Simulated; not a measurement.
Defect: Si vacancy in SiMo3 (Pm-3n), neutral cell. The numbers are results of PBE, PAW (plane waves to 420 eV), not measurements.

Cell of 64 host sites held at the relaxed PBE lattice; a 2×2×2 k-point mesh shifted by half a step; Fermi-Dirac width 0.10 eV, spin-restricted; finite-size errors left in. Energies are static. Forms of the defect that were not tried may lie lower.

Barriers: single points on a 3×3×3 k-point mesh shifted by half a step at the bands' geometries (they differ from the bands' own by up to 0.09 eV, and are uncertain by about as much).

Relaxed starting cell (atoms counted from 1):

```yaml
crystal:
  lattice:
    - [9.81333, 0.00000, 0.00000]
    - [0.00000, 9.81333, 0.00000]
    - [0.00000, 0.00000, 9.81333]
  atoms:
    - { symbol: Si, position: [0.24985, 0.25025, 0.75055] }
    - { symbol: Si, position: [0.24990, 0.75032, 0.25053] }
    - { symbol: Si, position: [0.24991, 0.75020, 0.75052] }
    - { symbol: Si, position: [0.74985, 0.25019, 0.25045] }
    - { symbol: Si, position: [0.74991, 0.25025, 0.75047] }
    - { symbol: Si, position: [0.74984, 0.75017, 0.25055] }
    - { symbol: Si, position: [0.74989, 0.75025, 0.75055] }
    - { symbol: Si, position: [0.00013, 0.00063, 0.00068] }
    - { symbol: Si, position: [0.00010, 0.00042, 0.50027] }
    - { symbol: Si, position: [0.00003, 0.49994, 0.00069] }
    - { symbol: Si, position: [0.00012, 0.50008, 0.50021] }
    - { symbol: Si, position: [0.49970, 0.00048, 0.00067] }
    - { symbol: Si, position: [0.49968, 0.00039, 0.50039] }
    - { symbol: Si, position: [0.49969, 0.50009, 0.00073] }
    - { symbol: Si, position: [0.49969, 0.49997, 0.50026] }
    - { symbol: Mo, position: [0.00224, 0.25017, 0.12663] }
    - { symbol: Mo, position: [0.00021, 0.25021, 0.62467] }
    - { symbol: Mo, position: [0.99972, 0.75029, 0.12578] }
    - { symbol: Mo, position: [0.00006, 0.75027, 0.62545] }
    - { symbol: Mo, position: [0.49746, 0.25014, 0.12662] }
    - { symbol: Mo, position: [0.49963, 0.25022, 0.62471] }
    - { symbol: Mo, position: [0.49990, 0.75020, 0.12580] }
    - { symbol: Mo, position: [0.49972, 0.75020, 0.62543] }
    - { symbol: Mo, position: [0.00220, 0.25028, 0.37441] }
    - { symbol: Mo, position: [0.00017, 0.25033, 0.87622] }
    - { symbol: Mo, position: [0.99980, 0.75032, 0.37536] }
    - { symbol: Mo, position: [0.00002, 0.75029, 0.87572] }
    - { symbol: Mo, position: [0.49754, 0.25019, 0.37446] }
    - { symbol: Mo, position: [0.49958, 0.25026, 0.87631] }
    - { symbol: Mo, position: [0.50006, 0.75019, 0.37542] }
    - { symbol: Mo, position: [0.49972, 0.75029, 0.87567] }
    - { symbol: Mo, position: [0.12593, 0.00271, 0.25054] }
    - { symbol: Mo, position: [0.12515, 0.00010, 0.75046] }
    - { symbol: Mo, position: [0.12589, 0.49789, 0.25043] }
    - { symbol: Mo, position: [0.12516, 0.50036, 0.75054] }
    - { symbol: Mo, position: [0.62405, 0.00040, 0.25051] }
    - { symbol: Mo, position: [0.62481, 0.00038, 0.75055] }
    - { symbol: Mo, position: [0.62402, 0.49980, 0.25049] }
    - { symbol: Mo, position: [0.62480, 0.50007, 0.75052] }
    - { symbol: Mo, position: [0.37387, 0.00253, 0.25039] }
    - { symbol: Mo, position: [0.37467, 0.00009, 0.75058] }
    - { symbol: Mo, position: [0.37376, 0.49776, 0.25065] }
    - { symbol: Mo, position: [0.37474, 0.50035, 0.75053] }
    - { symbol: Mo, position: [0.87572, 0.00048, 0.25044] }
    - { symbol: Mo, position: [0.87505, 0.00042, 0.75050] }
    - { symbol: Mo, position: [0.87566, 0.49995, 0.25041] }
    - { symbol: Mo, position: [0.87502, 0.50010, 0.75053] }
    - { symbol: Mo, position: [0.24990, 0.12634, 0.00296] }
    - { symbol: Mo, position: [0.24983, 0.12625, 0.49818] }
    - { symbol: Mo, position: [0.24981, 0.62449, 0.00082] }
    - { symbol: Mo, position: [0.24991, 0.62435, 0.50020] }
    - { symbol: Mo, position: [0.74989, 0.12546, 0.00044] }
    - { symbol: Mo, position: [0.74989, 0.12538, 0.50061] }
    - { symbol: Mo, position: [0.74987, 0.62515, 0.00077] }
    - { symbol: Mo, position: [0.74988, 0.62506, 0.50033] }
    - { symbol: Mo, position: [0.24986, 0.37420, 0.00294] }
    - { symbol: Mo, position: [0.24984, 0.37412, 0.49811] }
    - { symbol: Mo, position: [0.24987, 0.87601, 0.00082] }
    - { symbol: Mo, position: [0.24985, 0.87602, 0.50028] }
    - { symbol: Mo, position: [0.74976, 0.37506, 0.00036] }
    - { symbol: Mo, position: [0.74991, 0.37497, 0.50063] }
    - { symbol: Mo, position: [0.74985, 0.87536, 0.00068] }
    - { symbol: Mo, position: [0.74990, 0.87527, 0.50039] }
```

End state 1 differs by these moves (Å; atoms that move under 0.08 Å are left out):

```
atom  element     Δx     Δy    Δz
----  -------  -----  -----  ----
14         Si  -2.45  -2.45  2.45
```

### Question
Predict the forward and backward barriers to end state 1 from PBE, PAW.

### Answer
forward 6.68 eV, backward 6.68 eV; at the saddle point atom 14 has neighbours 3 Mo at 2.26 Å. The saddle point's order was not checked, and it lies on a symmetry element of the cell, where a band can be held.
